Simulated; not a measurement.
NH3 on the 1x1 (0001) surface of hcp Ru, one in a 2x2 cell, energies for each (25.7 Å²). Energies are against NH3(g), without zero-point or thermal terms; each row is named by its start.

The numbers are results of PBE with D3(BJ) dispersion (plane waves to 420 eV, PAW), not measurements.

Set-up: 20 atoms, 6.3 Å thick at the start under the adsorbate (thin: gaps and levels are the slab's own); mesh 6x6x1; 0.1 eV smearing; dipole correction on; 8 atoms held, the rest relaxed; each run with such symmetry as its start has; no spin, no spin-orbit, no U.

A negative adsorption energy means that the adsorbate is more stable on the surface than in its reference. Starts that drift may end in the same place. Heights count from the host atoms within 0.3 Å of the top one.

| starting site | E_ads (eV) | height (Å) | nearest host atom (Å) | bonded to | Δ work function (eV) | lateral drift (Å) |
|---|---|---|---|---|---|---|
| top Ru | -1.07 | 2.24 | Ru 2.20 | Ru | -2.29 | 0.0 |
| hollow Ru-Ru-Ru | -0.43 | 2.28 | Ru 2.77 | none within bonding distance | -2.24 | 0.0 |
| hollow Ru-Ru-Ru over Ru at depth 2.1 Å | -0.36 | (withheld) | Ru 2.86 | none within bonding distance | -2.21 | 0.0 |
| bridge Ru-Ru (span 2.7 Å) | -1.07 | 2.24 | Ru 2.20 | Ru | -2.29 | 1.4 |

Question: What belongs in the gaps?

Answer: 
- hollow Ru-Ru-Ru over Ru at depth 2.1 Å, height (Å): 2.40
